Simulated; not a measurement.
Start from LaF₃ in an idealised high-symmetry cell (space group P6_3/mmc, No. 194; a = 4.129 Å, c = 7.287 Å), not the tysonite structure (P-3c1) that LaF₃ has at ambient conditions.

Now apply this change: a hydrostatic pressure of 0.3 GPa.

Levels (PAW): PBEsol (420 eV, no SOC); PBEsol+SOC (420 eV, noncollinear with spin-orbit coupling).

The geometry is relaxed with PBEsol.

| Property | Value |
|---|---|
| PBEsol band gap | 6.04 eV |
| PBEsol smallest direct gap | 6.13 eV |
| PBEsol valence-band top at Γ | 0.00, -0.46, -0.46 eV |
| PBEsol gap character | indirect, Γ → K |

With PBEsol+SOC at the same geometry, the band gap drops by 0.09 eV, from 6.04 eV to 5.95 eV; the smallest direct gap decreases by 0.10 eV, from 6.13 eV to 6.03 eV; the valence-band top at Γ (three highest Kramers pairs, from the VBM) goes from 0.00, -0.46, -0.46 eV to 0.00, -0.42, -0.55 eV; the gap character is still indirect, Γ → K.

Single points use the geometry relaxed with PBEsol. The spin-orbit shifts are approximate. Load acts through the strain it causes; cell and atoms are relaxed under it. Whether these cells are dynamically stable was not tested.
